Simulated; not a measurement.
The reference is LiOsO$_{3}$ (space group R3c, No. 161; a = 5.0296 Å, c = 13.2190 Å (hexagonal axes)).

The values are results of Kohn–Sham DFT with the PBEsol functional, run with PAW and 420 eV plane waves, scalar-relativistic without spin-orbit coupling, not measurements.

One change was made to it. Results:

```csv
quantity,base,after
space group,R3c (No. 161),Pm-3m (No. 221)
shortest interatomic distance,3.639 bohr,3.766 bohr
band gap,zero,zero
```

What was done to the base?
A) Li → B
B) Os → Pb
C) Li → Ba

C, Li → Ba. For comparison, the space group in the other runs: Os → Pb gives R3c (No. 161); Li → B gives R-3c (No. 167).

Swap products start from the parent's structure and symmetry; they can be hypothetical, and stability was not tested. In one run the seeded moments were lost during the SCF. No Hubbard U is applied, and the spin state is the run's own (BaOsO3 without spin polarisation; LiOsO3 without spin polarisation; OsBO3 without spin polarisation).
